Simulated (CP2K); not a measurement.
**Short convergence ladders for La2O3 (P3m1, 5 atoms in the cell)**

```yaml
crystal:
  lattice:
    - [3.95970, 0.00000, 0.00000]
    - [-1.97985, 3.42920, 0.00000]
    - [0.00000, 0.00000, 6.16065]
  atoms:
    - { symbol: La, position: [0.33333, 0.66667, 0.25512] }
    - { symbol: La, position: [0.66667, 0.33333, 0.75300] }
    - { symbol: O, position: [0.00000, 0.00000, 0.00000] }
    - { symbol: O, position: [0.33333, 0.66667, 0.64700] }
    - { symbol: O, position: [0.66667, 0.33333, 0.35300] }
```

Base method: CP2K with PBE, GPW, DZVP-MOLOPT-SR-GTH basis, GTH-PBE potentials (GTH_POTENTIALS).

Base settings: CUTOFF = 500 Ry; REL_CUTOFF = 40 Ry; SMEAR/METHOD = FERMI_DIRAC; ELECTRONIC_TEMPERATURE = 580.23 K; KPOINTS/SCHEME = MONKHORST-PACK 3 3 2; GAMMA_CENTERED = T; XC_FUNCTIONAL = PBE; La/BASIS_SET = DZVP-MOLOPT-SR-GTH; La/POTENTIAL = GTH-PBE-q11; O/BASIS_SET = DZVP-MOLOPT-SR-GTH.

Core times come from one kind of shared machine, to one figure; runs under 30 s give none.

**The k-point mesh**

Moved along: GAMMA_CENTERED.

Only quantities that move along the ladder and can be compared are tabulated.

```tsv
KPOINTS/SCHEME	free energy less the last step's (meV/atom)	pressure (GPa)	largest difference of a force vector from the last step's (eV/Å)	gap on the mesh (eV)
MONKHORST-PACK 2 2 1	141.58	3.57	0.499	4.018
MONKHORST-PACK 3 3 2	-0.55	1.33	0.028	3.716
MONKHORST-PACK 4 4 2	0.85	1.42	0.005	3.905
MONKHORST-PACK 5 5 3	0.04	1.41	0.000	3.919
MONKHORST-PACK 6 6 3	0.01	1.41	0.000	3.744
MONKHORST-PACK 7 7 4	0.00	1.41	0.000	3.760
MONKHORST-PACK 8 8 5	0.00	1.41	0.000	3.749
```

Coarsest KPOINTS/SCHEME that holds the pressure within 1 GPa of the last step, with all finer ones: MONKHORST-PACK 3 3 2; the step before is off by 2.2 GPa.

Coarsest KPOINTS/SCHEME that holds the free energy within 5 meV/atom of the last step, with all finer ones: MONKHORST-PACK 3 3 2; the step before is off by 140 meV/atom.

The gap on the mesh jumps up and down from mesh to mesh; it is no smooth measure of convergence.

**Shifted k-point meshes**

In this ladder: GAMMA_CENTERED = default.

Only quantities that move along the ladder and can be compared are tabulated.

| KPOINTS/SCHEME | free energy less the last step's (meV/atom) | pressure (GPa) | largest difference of a force vector from the last step's (eV/Å) |
|---|---|---|---|
| MACDONALD 2 2 1 0 0 0.5 | -85.06 | 0.00 | 0.549 |
| MACDONALD 3 3 2 0.1666666667 0.1666666667 0 | -0.14 | 1.43 | 0.029 |
| MACDONALD 4 4 3 0 0 0.1666666667 | -0.10 | 1.41 | 0.004 |
| MACDONALD 6 6 3 0 0 0.1666666667 | -0.01 | 1.41 | 0.000 |
| MACDONALD 9 9 5 0.05555555556 0.05555555556 0.1 | 0.00 | 1.41 | 0.000 |

Coarsest KPOINTS/SCHEME that holds the free energy within 1 meV/atom of the last step, with all finer ones: MACDONALD 3 3 2 0.1666666667 0.1666666667 0; the step before is off by 85 meV/atom.

Coarsest KPOINTS/SCHEME that holds the forces within 0.01 eV/Å of the last step, with all finer ones: MACDONALD 4 4 3 0 0 0.1666666667; the step before is off by 0.029 eV/Å.

Coarsest KPOINTS/SCHEME that holds the pressure within 0.5 GPa of the last step, with all finer ones: MACDONALD 3 3 2 0.1666666667 0.1666666667 0; the step before is off by 1.4 GPa.

**The width of Fermi-Dirac smearing**

The mesh stays at the base's, so the ladder's end is converged at best in this setting alone.

Only quantities that move along the ladder and can be compared are tabulated; the gap is left out on so coarse a mesh.

```csv
ELECTRONIC_TEMPERATURE,free energy less the last step's (meV/atom),pressure (GPa),largest difference of a force vector from the last step's (eV/Å),core time / last (rough)
11604.5 K,-218.99,5.02,0.100,1
5802.26 K,-8.69,1.53,0.037,2
2320.9 K,-0.01,1.33,0.000,1
1160.45 K,0.00,1.33,0.000,1
232.09 K,0.00,1.33,0.000,1
```

Widest ELECTRONIC_TEMPERATURE that holds the free energy within 2 meV/atom of the last step, with all finer ones: 2320.9 K; the step before is off by 8.7 meV/atom.

Widest ELECTRONIC_TEMPERATURE that holds the forces within 0.01 eV/Å of the last step, with all finer ones: 2320.9 K; the step before is off by 0.037 eV/Å.

Widest ELECTRONIC_TEMPERATURE that holds the pressure within 0.5 GPa of the last step, with all finer ones: 5802.26 K; the step before is off by 3.7 GPa.

On the base run: the starting cell has typed, rounded lattice constants, without a prior relaxation at this level. Its lattice was rescaled by up to half a per cent. One atom was moved a little off its site on purpose. Values carry the incompleteness of an atom-centred basis.
